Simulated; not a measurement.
The parent structure is PtS$_{2}$ in the CdI2 type structure (space group P-3m1, No. 164; a = 3.5595 Å, c = 4.3825 Å; layered; relaxed with 0.1 eV smearing). Axes: x lies along a and z along c of the hexagonal cell.

Calculations: unnamed code, PBEsol-D3(BJ), PAW, cutoff 420 eV, no spin-orbit coupling. This level draws the layers much closer together than in real PtS$_{2}$ and makes the crystal a metal with overlapping bands, whereas the real bulk is a semiconductor; the response below is that of this collapsed cell.

Now apply this change: the cell is compressed by 2.00 % along x with no lateral relaxation, atoms relaxed at fixed cell.

Question: Estimate the effect on the largest internal atomic displacement, stress and energy relative to the base.

Answer: The largest internal atomic displacement comes out as 0.019 Å; the stress (xx, yy, zz, yz, xz, xy; compression positive) amounts to (5.5, 1.6, 1.1, -0.8, 0.0, 0.0) GPa; the energy grows by 5.5 meV/atom.

The cells carry an imposed strain or load. Whether these cells are dynamically stable was not tested. The final runs are not spin-polarised.
